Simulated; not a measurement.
BN (I-4m2), PBE, rigid bands: Condition of this run: uniaxial stress along [001] of 27 GPa (compression positive) (the target of the relaxation). band gap 3.68 eV, N_c = 7.38e18 cm⁻³ and N_v = 1.05e19 cm⁻³ at 300 K, conductivity masses along x (a = (0.00, 1.82, 1.73) Å; b = (1.82, 0.00, 1.73) Å; c = (1.82, 1.82, 0.00) Å) of 0.310 mₑ (electrons) and 0.567 mₑ (holes). Take k_BT = 0.02585 eV.

Task: What thermal injection velocity √(2k_BT/πm) limits a ballistic channel along the direction named?

Result: 9.66e6 cm/s for electrons and 7.15e6 cm/s for holes, a ratio of √(m_h/m_e) = 1.35, for dilute carriers.

Task: A film of it is 5 nm thick, with its normal along the direction named. Estimate the confinement energies in an infinite well.

Result: ħ²π²/(2m t²) = 0.376 eV·nm²/(m/mₑ × t²) gives 48.5 meV for electrons and 26.5 meV for holes, so the gap would widen to about 3.76 eV. Finite barriers and nonparabolic bands lower this, and with several valleys or bands the heaviest mass along the normal sets the lowest level, not this average.

Task: Find the intrinsic carrier density and the intrinsic Fermi level.

Result: n_i = √(N_c N_v) exp(−E_g/2k_BT) = 8.80e18 × exp(−71.17) = 1.1e-12 cm⁻³. The level lies (k_BT/2) ln(N_v/N_c) = 5 meV from mid-gap (positive towards the conduction band). Each 0.1 eV added to the gap lowers n_i by a factor of 6.9.

Rigid, parabolic bands with the computed gap; masses take one relaxation time for all states. Spin-orbit coupling is left out. Geometry: cell and atoms relaxed with PBEsol.
